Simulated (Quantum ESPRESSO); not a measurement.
Quantum ESPRESSO is run on a (110) slab of Ti (cut from a parent of space group no. 194; 12 atoms in the cell), and the run fails. The aim is a self-consistent single point with DFT, PBE, plane waves, GBRV 1.5 ultrasoft (PBE) pseudopotentials.

Cell that was meant: a = 4.6840 Å, b = 5.1321 Å, c = 21.3393 Å, α = 90.00°, β = 90.00°, γ = 90.00°.

Part of the input:

```fortran
/
ATOMIC_SPECIES
Ti    47.8670  ti_pbe_v1.4.uspp.F.UPF
ATOMIC_POSITIONS {direct}
Ti    0.7500000000    0.7450980000    0.3280330000
Ti    0.2500000000    0.0784310000    0.3280330000
Ti    0.7500000000    0.2450980000    0.3968220000
```

Output (repeated stretches shortened):

```
     This program is part of the open-source Quantum ESPRESSO suite
     for quantum simulation of materials; please cite

 %%%%%%%%%%%%%%%%%%%%%%%%%%%%%%%%%%%%%%%%%%%%%%%%%%%%%%%%%%%%%%%%%%%%%%%%%%%%%%
     Error in routine read_cards (1):
     unknown option for ATOMIC_POSITION: ATOMIC_POSITIONS {DIRECT}
 %%%%%%%%%%%%%%%%%%%%%%%%%%%%%%%%%%%%%%%%%%%%%%%%%%%%%%%%%%%%%%%%%%%%%%%%%%%%%%

     stopping ...
```

Task: Read the log: what does the program object to, and what is the fix?

Result: The fault is a value that the program does not know. The key takes a closed list of words, and names differ between codes. Here it is `direct` on the ATOMIC_POSITIONS card. To fix it, write `crystal`, Quantum ESPRESSO's word for fractional coordinates; the card's words for other units would be accepted but would misplace the atoms. The program stopped before any SCF iteration.

An input that runs soundly differs in these lines (not the only fix; some lines may just follow from the change or write a value another way):
```diff
-ATOMIC_POSITIONS {direct}
+ATOMIC_POSITIONS {crystal}
```

With that input, the run converged in 32 iterations: free energy E − TS -19463.7351 eV; Fermi level (on the code's own zero) 3.65 eV; pressure averaged over the cell with its vacuum -2.86 GPa; largest force (vector length) 1.077 eV/Å (DFT, PBE, plane waves, GBRV 1.5 ultrasoft (PBE) pseudopotentials).

On the sound input: the starting cell comes from a database of computed structures (which also holds hypothetical and non-ambient phases and stackings), without a prior relaxation at this level. The slab is cut from that crystal, and its faces are unrelaxed. Its lattice was rescaled in the plane by a random factor within 2.5 % of one. Spin polarisation is off. Forces in this geometry exceed 1 eV/Å. Without a gap this mesh is coarse (it stands for a supercell whose shortest in-plane vector is 19 Å).
